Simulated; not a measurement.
## Element substitutions in Tl

The parent structure is Tl in the hcp (Mg type) structure (space group P6_3/mmc, No. 194; a = 3.459 Å, c = 5.523 Å).

Each row replaces one element on all its sites; cell and atoms are relaxed.

Calculations: plane-wave PAW DFT at the PBEsol level (unnamed code 420 eV), without spin-orbit coupling, earlier PAW set.

```
variant  c/a ratio  volume per atom
-------  ---------  ---------------
base         1.597         28.61 Å³
Tl → Au      1.678         17.03 Å³
Tl → Lu      1.553         27.49 Å³
Tl → Sc      1.552         23.65 Å³
```

Whether these cells are dynamically stable was not tested. All final runs are without spin polarisation. This is not the structure that Au has at room temperature and ambient pressure.
